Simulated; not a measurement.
The parent structure is TaN in the rock salt structure (space group Fm-3m, No. 225; a = 4.416 Å; relaxed with 0.1 eV smearing). Axes: x, y, z lie along the cube axes.

Level of theory: DFT with PBE, PAW potentials and a 420 eV plane-wave cutoff, spin-orbit coupling left out, earlier PAW set.

Before the change:

The shortest interatomic distance is 2.208 Å.

Perturbation: uniaxial stress, 8 GPa tension along x; all other stress components relax to zero.

### Question
Estimate the effect on the strain response.

### Answer
The strain response (xx, yy, zz) comes out as (+1.31, −0.21, −0.21) %.

### Question
How does this affect the shortest interatomic distance?

### Answer
The shortest interatomic distance drops by 0.0046 Å to 2.204 Å.

Stability under load was not tested beyond the relaxation. The final runs are not spin-polarised. This is not the structure that TaN has at room temperature and ambient pressure.
